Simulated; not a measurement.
Model: alpha-Al2O3(0001), fully hydroxylated, (sqrt3 x sqrt3)R30 cell, 3 oxygen layers, lowest OH layer fixed; cell 8.3 x 8.3 Å at 120°; about 4 Å thick over the host's atoms, 18 atoms held. All values below come from PBE-D3(BJ) (plane waves to 420 eV, PAW). Sampling: 1x1x1 k points. The slab states were run without spin polarisation. No Hubbard U. Results hold for this slab, coverage and mesh. No zero-point or entropy terms are included. Each state was relaxed from one prepared geometry.

End state of this step: H2O attacks the fragment of TiCl4 (once exchanged) and HCl forms. Atoms near the product:

```
atom     x (Å)  y (Å)   z (Å)
------  ------  -----  ------
O(6)    -1.608  5.423   6.132
H(50)   -3.117  7.002   6.256
H(53)   -1.509  8.508   7.112
H(54)   -1.670  5.137   7.068
Ti(a0)  -3.375  3.102   7.671
Cl(a2)  -2.368  1.356   8.849
Cl(a3)  -5.293  3.336   8.885
Cl(a4)  -1.415  6.662  10.316
O(b0)   -2.262  4.319   8.566
H(b1)   -2.049  5.824   9.527
H(b2)   -1.683  3.849   9.196
```

**Question.** What energy does it take to move HCl into the gas, one a cell, with the surface relaxed behind it, and what are its closest contacts before it leaves?

**Answer.** 0.21 eV. Its closest contacts to the rest of the cell: H(b1)...O(b0) 1.80 Å, H(b1)...H(b2) 2.04 Å, H(b1)...H(54) 2.58 Å.
